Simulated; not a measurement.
Base system: TiAl (space group P4/mmm, No. 123; a = 2.824 Å, c = 4.071 Å). Axes: x, y, z lie along a, b, c of the conventional cell.

Computed with PBE, without spin-orbit coupling.

Before the change:

| Property | Result |
|---|---|
| Shortest interatomic distance | 2.824 Å |
| Pressure | 0.0 GPa |

It is then changed as follows: tensor shear ε_xz = −3.60 % (engineering shear γ = -0.0720); the atoms relax in the strained cell.

**Question.** Predict the new energy relative to the base.

**Answer.** The energy grows by 29 meV/atom.

**Question.** What does the calculation give for the shortest interatomic distance after the change?

**Answer.** The shortest interatomic distance decreases by 0.045 Å (2.824 Å → 2.779 Å).

**Question.** How does this affect the pressure?

**Answer.** The pressure (mean of the normal stresses, compression positive) goes from zero to 0.7 GPa.

Without a gap, meshes like the base's 16×16×12 leave anisotropic stresses uncertain by several tenths of a GPa, and small strain energies with them. No phonon test of stability was made. All final runs are without spin polarisation.
